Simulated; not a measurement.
A geometry from early in the relaxation of a constructed model of the (111)A surface of zinc-blende CdTe, Cd-terminated, 2x2 In adatom at H3 (bottom of the slab: 2 H on 4 bottom sites).

Host crystal: zinc-blende CdTe, with a band gap (PBE, scalar-relativistic without spin-orbit coupling).

```yaml
crystal:
  lattice:
    - [9.36209, 0.00000, 0.00000]
    - [-4.68105, 8.10781, 0.00000]
    - [0.00000, 0.00000, 31.50000]
  atoms:
    - { symbol: Te, position: [0.00000, 0.00000, 0.31144] }
    - { symbol: Te, position: [0.50000, 0.00000, 0.31144] }
    - { symbol: Te, position: [0.00000, 0.50000, 0.31144] }
    - { symbol: Te, position: [0.50000, 0.50000, 0.31144] }
    - { symbol: Cd, position: [0.33333, 0.16667, 0.34178] }
    - { symbol: Cd, position: [0.83333, 0.16667, 0.34178] }
    - { symbol: Cd, position: [0.33333, 0.66667, 0.34178] }
    - { symbol: Cd, position: [0.83333, 0.66667, 0.34178] }
    - { symbol: Te, position: [0.33333, 0.16667, 0.43278] }
    - { symbol: Te, position: [0.83333, 0.16667, 0.43278] }
    - { symbol: Te, position: [0.33333, 0.66667, 0.43278] }
    - { symbol: Te, position: [0.83333, 0.66667, 0.43278] }
    - { symbol: Cd, position: [0.16667, 0.33333, 0.46311] }
    - { symbol: Cd, position: [0.66667, 0.33333, 0.46311] }
    - { symbol: Cd, position: [0.16667, 0.83333, 0.46311] }
    - { symbol: Cd, position: [0.66667, 0.83333, 0.46311] }
    - { symbol: Te, position: [0.16667, 0.33333, 0.55412] }
    - { symbol: Te, position: [0.66667, 0.33333, 0.55412] }
    - { symbol: Te, position: [0.16667, 0.83333, 0.55412] }
    - { symbol: Te, position: [0.66667, 0.83333, 0.55412] }
    - { symbol: Cd, position: [0.00000, 0.00000, 0.58445] }
    - { symbol: Cd, position: [0.50000, 0.00000, 0.58445] }
    - { symbol: Cd, position: [0.00000, 0.50000, 0.58445] }
    - { symbol: Cd, position: [0.50000, 0.50000, 0.58445] }
    - { symbol: Te, position: [0.00000, 0.00000, 0.67545] }
    - { symbol: Te, position: [0.50000, 0.00000, 0.67545] }
    - { symbol: Te, position: [0.00000, 0.50000, 0.67545] }
    - { symbol: Te, position: [0.50000, 0.50000, 0.67545] }
    - { symbol: Cd, position: [0.33333, 0.16667, 0.70578] }
    - { symbol: Cd, position: [0.83333, 0.16667, 0.70578] }
    - { symbol: Cd, position: [0.33333, 0.66667, 0.70578] }
    - { symbol: Cd, position: [0.83333, 0.66667, 0.70578] }
    - { symbol: H, position: [0.00000, 0.00000, 0.25589] }
    - { symbol: H, position: [0.50000, 0.50000, 0.25589] }
    - { symbol: In, position: [0.16667, 0.33333, 0.74411] }
```

Set-up: 35 atoms, 15.4 Å thick at the start with caps and adatoms; mesh 3x3x1; 0.025 eV smearing; dipole correction on; one frame; symmetry of the start imposed; spin-polarised, no spin-orbit, no U.

Which of the free atoms feel forces over three tenths of the largest in PBE, and what are they? Held atoms (counted from 1): 9, 10, 11, 12, 13, 14, 15, 16.



| atom | Fx (eV/Å) | Fy | Fz |
|---|---|---|---|
| H33 | 0.01 | -0.01 | 1.02 |
| H34 | 0.01 | -0.01 | 1.02 |
| In35 | 0.00 | 0.00 | 0.93 |
| Cd5 | 0.74 | -0.43 | 0.00 |
| Cd8 | 0.74 | -0.43 | -0.01 |
| Te1 | -0.04 | 0.03 | -0.83 |
| Te4 | -0.04 | 0.02 | -0.83 |
| Cd6 | -0.72 | 0.41 | -0.08 |
| Cd7 | -0.72 | 0.41 | -0.08 |
| Te27 | -0.50 | 0.29 | -0.35 |
| Te25 | 0.01 | -0.59 | -0.33 |
| Te28 | 0.51 | 0.29 | -0.33 |
| Cd32 | 0.00 | 0.00 | -0.63 |
| Te26 | 0.00 | 0.00 | 0.46 |
| Cd30 | -0.22 | -0.13 | 0.25 |
| Cd31 | 0.00 | 0.26 | 0.25 |
| Cd29 | 0.22 | -0.13 | 0.24 |
